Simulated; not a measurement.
Starting structure for Au on the 1x1 (100) surface of monoclinic ZrO2 (cut with top plane 2 O), one in a 1x1 cell, started at the site 'over Zr at depth 1.1 Å'.

Host crystal: monoclinic ZrO2, with a band gap (PBE, scalar-relativistic without spin-orbit coupling).

```yaml
crystal:
  lattice:
    - [5.24177, 0.00000, 0.00000]
    - [0.00000, 5.37884, 0.00000]
    - [0.00000, 0.00000, 29.00000]
  atoms:
    - { symbol: O, position: [0.19624, 0.87249, 0.33776] }
    - { symbol: O, position: [0.30376, 0.37249, 0.33776] }
    - { symbol: Zr, position: [0.07348, 0.16444, 0.37438] }
    - { symbol: Zr, position: [0.42652, 0.66444, 0.37438] }
    - { symbol: O, position: [0.74107, 0.90195, 0.40069] }
    - { symbol: O, position: [0.75893, 0.40195, 0.40069] }
    - { symbol: O, position: [0.24260, 0.43749, 0.42438] }
    - { symbol: O, position: [0.25740, 0.93749, 0.42438] }
    - { symbol: Zr, position: [0.55443, 0.17422, 0.45111] }
    - { symbol: Zr, position: [0.94557, 0.67422, 0.45111] }
    - { symbol: O, position: [0.66766, 0.50149, 0.48762] }
    - { symbol: O, position: [0.83234, 0.00149, 0.48762] }
    - { symbol: O, position: [0.16766, 0.67438, 0.51238] }
    - { symbol: O, position: [0.33234, 0.17438, 0.51238] }
    - { symbol: Zr, position: [0.05443, 0.00165, 0.54889] }
    - { symbol: Zr, position: [0.44557, 0.50165, 0.54889] }
    - { symbol: O, position: [0.74260, 0.73839, 0.57562] }
    - { symbol: O, position: [0.75740, 0.23839, 0.57562] }
    - { symbol: O, position: [0.24107, 0.27393, 0.59931] }
    - { symbol: O, position: [0.25893, 0.77393, 0.59931] }
    - { symbol: Zr, position: [0.57348, 0.01144, 0.62562] }
    - { symbol: Zr, position: [0.92652, 0.51144, 0.62562] }
    - { symbol: O, position: [0.69624, 0.30339, 0.66224] }
    - { symbol: O, position: [0.80376, 0.80339, 0.66224] }
    - { symbol: Au, position: [0.57348, 0.01144, 0.73603] }
```

The numbers are results of PBE (plane waves to 420 eV, PAW), not measurements.

Slab: 25 atoms, 9.4 Å thick at the start under the adsorbate (thin: gaps and levels are the slab's own); k 4x4x1, smearing 0.01 eV, dipole-corrected; 12 atoms held, the rest relaxed; no symmetry held; spin-polarised, no spin-orbit, no U, no dispersion correction. Held atoms (counted from 1): 1, 2, 3, 4, 5, 6, 7, 8, 9, 10, 11, 12.

Task: Which atoms move most when this structure relaxes, how far, and what energy is gained?

Result: the energy falls by 0.75 eV. The run ends with a moment of 1.0 μB a cell. At the end it is bonded to O + 2 Zr. In PBE it is, or lies within 0.03 eV of, the lowest of the starts that converged. Moves over a fifth of the largest (Å, atoms counted from 1):

```csv
atom,Δx,Δy,Δz
Au25,-1.33,2.34,-1.08
```

Path of the relaxation:

| step | E − E_final (eV) | largest force component (eV/Å) |
|---|---|---|
| 1 | 0.748 | 0.700 |
| 4 | 0.543 | 0.161 |
| 7 | 0.479 | 0.162 |
| 10 | 0.341 | 0.221 |
| 13 | 0.190 | 0.213 |
| 16 | 0.050 | 0.142 |
| 19 | 0.003 | 0.087 |
| 22 | 0.000 | 0.018 |
